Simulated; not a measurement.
Input:

```xyz
5
Lattice="4.0336 0.0000 0.0000 0.0000 3.8105 0.0000 0.0000 0.0000 4.0336" Properties=species:S:1:pos:R:3 pbc="T T T"
Ta     2.0168     1.9053     2.0168
Tl     0.0000     0.0000     0.0000
O      2.0168     1.9053     0.0000
O      0.0000     1.9053     2.0168
O      2.0168     0.0000     2.0168
```

No spin polarisation.

Calculations: PBEsol, PAW, 420 eV (scalar-relativistic without spin-orbit coupling). k-mesh 8×8×8 (Γ-centred); smearing 0.05 eV (Fermi–Dirac).

Question: Predict the hole mass and gap character.

Answer: The hole mass is 0.18 mₑ along k, 0.84 mₑ across (at X) and the gap character comes out as direct at Z.

Spin-orbit coupling, missing from the scalar runs, can matter with Ta and Tl. The cells carry an imposed strain or load. Masses are band curvatures over ±0.01 Å⁻¹ around the edge. Along k means along the line from Γ to the band edge. Whether these cells are dynamically stable was not tested. The cell was made from TaTlO3 in the cubic perovskite structure (space group Pm-3m, No. 221; a cell from a computed database, its experimental status unchecked) by this change: uniaxial strain ε_yy = −5.53 %. Many cubic perovskites are stable only at high temperature; tilts and polar distortions were not tested. The zero or small gap of TaTlO3 under uniaxial strain ε_yy = −5.53 % can change with the level of theory.
